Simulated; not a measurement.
# ZnCu2GeS4: response to strain

The reference is ZnCu2GeS4 (space group I-4, No. 82; a = 5.360 Å, c = 10.651 Å). Axes: x, y, z lie along a, b, c of the conventional cell.

Strains are applied to the cell and any free atomic positions relax; under biaxial strain the out-of-plane vector relaxes too.

The values are results of PBE, PAW, 420 eV (no SOC), earlier PAW set, not measurements.

Notes on the quantities. energy relative to the base: free energy F; pressure: mean of the normal stresses, compression positive.

| case | band gap | shortest interatomic distance | energy relative to the base | pressure |
|---|---|---|---|---|
| base | 0.47 eV | 2.291 Å | 0 meV/atom | 0.00 GPa |
| biaxial strain −1.47 %, plane normal [001], relaxed out of plane | 0.54 eV | 2.284 Å | +2.5 meV/atom | 0.95 GPa |
| biaxial strain −0.55 %, plane normal [001], relaxed out of plane | (withheld) | (withheld) | (withheld) | (withheld) |
| isotropic strain −5.75 % | 1.20 eV | 2.162 Å | +163 meV/atom | 19.93 GPa |

Problem. What belongs in the blanks?

Solution. 
- biaxial strain −0.55 %, plane normal [001], relaxed out of plane, band gap: 0.49 eV
- biaxial strain −0.55 %, plane normal [001], relaxed out of plane, shortest interatomic distance: 2.288 Å
- biaxial strain −0.55 %, plane normal [001], relaxed out of plane, energy relative to the base: +0.3 meV/atom
- biaxial strain −0.55 %, plane normal [001], relaxed out of plane, pressure: 0.35 GPa

Whether these cells are dynamically stable was not tested. The final runs are not spin-polarised.
